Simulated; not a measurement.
A 16-atom cell of Ga(P,N) started in the zinc blende structure, site fractions P 0.625, N 0.375, short-range order -0.07 among the nearest mixed sites of the first mixed sublattice (0 is random, a negative value favours unlike neighbours), space group R3m at the end, an ordered arrangement that its symmetry holds. The mixed sublattice has 8 sites.

The mixing enthalpy is taken against the end members in the zinc blende type (which need not be the stable form of GaN), relaxed in the same cell and mesh.

Methods: PBE (plane waves to 420 eV, PAW); HSE06 (plane waves to 420 eV, PAW). Geometries and values that name no level are of the first. Scalar-relativistic, without spin–orbit coupling; PBE gaps are too small against experiment. Its k-point mesh 4×4×4, Fermi–Dirac width 0.01 eV. HSE06 ran on meshes of its own (3×3×3); its edges and gaps are taken over the mesh and over extra points off it, mostly where PBE has its edges.

```
cell     energy at zero smearing (eV)
-------  ----------------------------
GaP                        -36316.459
GaN                        -33343.259
Ga8N3P5                    -35197.893
```

**Question.** Work out the mixing enthalpy per mixed site and the interaction parameter Ω of a regular solution.

**Answer.** With x = 3/8 of the second end member, ΔH = [-35197.893 − 5/8 × (-36316.459) − 3/8 × (-33343.259)] / 8 = 452.0 meV against the separate end members. Ω = ΔH / x(1 − x) = 1929 meV.
